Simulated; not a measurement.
## What Cr on a Ag site, symmetric start (arrangement A) does to Ag

Start from a 12-atom supercell of Ag in the fcc (Cu type) structure (space group Fm-3m, No. 225; a = 4.105 Å) at its relaxed geometry.

One thing is altered: a neutral Cr on a Ag site, symmetric start (arrangement A), atoms relaxed at fixed cell.

All numbers come from r2SCAN (PAW; 500 eV plane waves; no spin-orbit coupling). Γ-centred 7×5×7 mesh, Fermi–Dirac width 0.05 eV.

```tsv
quantity	base	changed	shift
energy gained by relaxation	–	0.00 eV	–
largest displacement of a host atom from its site in the perfect cell	–	0.01 Å	–
mean distance from the defect site to its nearest host atoms	2.90 Å	2.90 Å	0.00 Å
```

Final structure:

```
CELL_PARAMETERS angstrom
      0.00000     4.10519     4.10519
      4.10519    -4.10519     4.10519
      4.10519     4.10519     0.00000
ATOMIC_POSITIONS crystal
  Cr 0.00000 0.00000 0.00000
  Ag 0.00000 0.00000 0.50000
  Ag 0.16631 0.33247 0.16631
  Ag 0.16631 0.33247 0.66738
  Ag 0.33333 0.66739 0.33333
  Ag 0.33262 0.66753 0.83369
  Ag 0.50000 0.00000 0.00000
  Ag 0.50000 0.00000 0.50000
  Ag 0.66738 0.33247 0.16631
  Ag 0.66667 0.33261 0.66667
  Ag 0.83369 0.66753 0.33262
  Ag 0.83369 0.66753 0.83369
```

Cost of the whole job for the changed cell (relaxation, final SCF and bands): roughly 6 core-minutes.

The magnetic state is the one reached from the starting moments; the real material's order can differ, and small cells can't hold many antiferromagnetic ones. The cell is small, so the values are those of an ordered compound at a high defect concentration; dilute-limit values will differ. The defect started on the symmetric site and kept its symmetry, so it may sit on a saddle. The defect cell is spin-polarised and ends with 4.5 μB, a fractional moment that hangs on the mesh and smearing.
